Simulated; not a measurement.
# What tensor shear ε_yz = −1.51 % does to AlV2C

Consider AlV$_{2}$C (space group P6_3/mmc, No. 194; a = 2.905 Å, c = 13.135 Å). Axes: x lies along a and z along c of the hexagonal cell.

The change: tensor shear ε_yz = −1.51 % (engineering shear γ = -0.0302); the atoms relax in the strained cell.

Calculations: PBE (plane waves to 420 eV, PAW, scalar-relativistic without spin-orbit coupling). Γ-centred 18×18×4 mesh, Fermi–Dirac width 0.05 eV.

| quantity | base | changed | shift |
|---|---|---|---|
| volume per atom | 12.00 Å³ | 12.00 Å³ | 0.00 Å³ |
| space group | P6_3/mmc (No. 194) | C2/m (No. 12) | – |
| shortest interatomic distance | 2.016 Å | 2.002 Å | -0.014 Å |
| energy relative to the base (free energy F) | 0 meV/atom | +5.1 meV/atom | +5.1 meV/atom |
| pressure (mean of the normal stresses, compression positive) | 0.0 GPa | 0.2 GPa | +0.2 GPa |
| band gap | zero | zero | – |
| largest internal atomic displacement | – | 0.017 Å | – |
| stress (xx, yy, zz, yz, xz, xy; compression positive) (rough) | – | (0.1, 0.1, 0.3, 4.5, 0.0, 0.0) GPa | – |

Final structure:

```yaml
crystal:
  lattice:
    - [2.90520, 0.00000, 0.00000]
    - [-1.45260, 2.51598, -0.03799]
    - [0.00000, -0.19833, 13.13458]
  atoms:
    - { symbol: Al, position: [0.33214, 0.66428, 0.75002] }
    - { symbol: Al, position: [0.66786, 0.33572, 0.24998] }
    - { symbol: V, position: [0.33673, 0.67345, 0.08518] }
    - { symbol: V, position: [0.67000, 0.34001, 0.58518] }
    - { symbol: V, position: [0.66327, 0.32655, 0.91482] }
    - { symbol: V, position: [0.33000, 0.65999, 0.41482] }
    - { symbol: C, position: [0.00000, 0.00000, 0.00000] }
    - { symbol: C, position: [0.00000, 0.00000, 0.50000] }
```

Without a gap, meshes like the base's 18×18×4 leave anisotropic stresses uncertain by several tenths of a GPa, and small strain energies with them. No phonon test of stability was made. Seeded moments were not kept for the base. The final runs are not spin-polarised.

The program is a quantum-chemistry and plane-wave code.
